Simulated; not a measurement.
Pressure series in Tl

Start from Tl in the hcp (Mg type) structure (space group P6_3/mmc, No. 194).

Tl has the hexagonal space group P6₃/mmc (No. 194), the hcp (Mg type) structure, Pearson symbol hP2. Lattice parameters: a = b = 3.5200 Å, c = 5.6016 Å, α = β = 90.00°, γ = 120.00°. Tl on 2d has 12 Tl at 3.460–3.520 Å (anticuboctahedral). (Neighbours: up to the widest gap in distance over summed covalent radii, below 1.35, at either atom.)

Cell and atoms are relaxed at each pressure.

Method: DFT with r2SCAN, PAW potentials and a 500 eV plane-wave cutoff, scalar-relativistic without spin-orbit coupling.

Notes on the quantities. enthalpy: H = E + PV relative to the base's energy.

| variant | c/a ratio | enthalpy | shortest interatomic distance |
|---|---|---|---|
| base | 1.591 | – | 3.460 Å |
| pressure −2 GPa | 1.570 | -0.39 eV/atom | 3.538 Å |
| pressure −1 GPa | 1.584 | -0.19 eV/atom | 3.496 Å |
| pressure 3 GPa | 1.603 | +0.54 eV/atom | 3.381 Å |
| pressure 7 GPa | 1.612 | +1.21 eV/atom | 3.308 Å |
| pressure 15 GPa | 1.626 | +2.44 eV/atom | 3.213 Å |
| pressure 30 GPa | 1.638 | +4.51 eV/atom | 3.094 Å |
| pressure 50 GPa | 1.641 | +7.00 eV/atom | 2.993 Å |
| pressure 75 GPa | 1.644 | +9.84 eV/atom | 2.907 Å |
| pressure 100 GPa | (withheld) | +12.48 eV/atom | (withheld) |

### Question
What belongs in the blanks?

### Answer

- pressure 100 GPa, c/a ratio: 1.646
- pressure 100 GPa, shortest interatomic distance: 2.844 Å

Load acts through the strain it causes; cell and atoms are relaxed under it. Whether these cells are dynamically stable was not tested. Competing high-pressure phases were not computed.
